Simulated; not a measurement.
The parent structure is Rh in the fcc (Cu type) structure (space group Fm-3m, No. 225; a = 3.8322 Å; relaxed with 0.1 eV smearing). Axes: x, y, z lie along the cube axes.

One thing is altered: the symmetric strain tensor [0.0076 0.0060 0.0024; 0.0060 -0.0076 -0.0069; 0.0024 -0.0069 -0.0028], atoms relaxed at fixed cell.

Levels (PAW, earlier PAW set): PBE (420 eV, without spin-orbit coupling); r2SCAN (500 eV, spin-orbit coupling left out).

The geometry is relaxed with PBE.

```
Quantity        Value
------------  -------
PBE pressure  0.9 GPa
```

With r2SCAN at the same geometry, the pressure falls by 6.3 GPa (0.9 GPa → -5.4 GPa).

Single points use the geometry relaxed with PBE. Their cutoffs differ, which shifts pressures a little. Whether these cells are dynamically stable was not tested. All final runs are without spin polarisation.
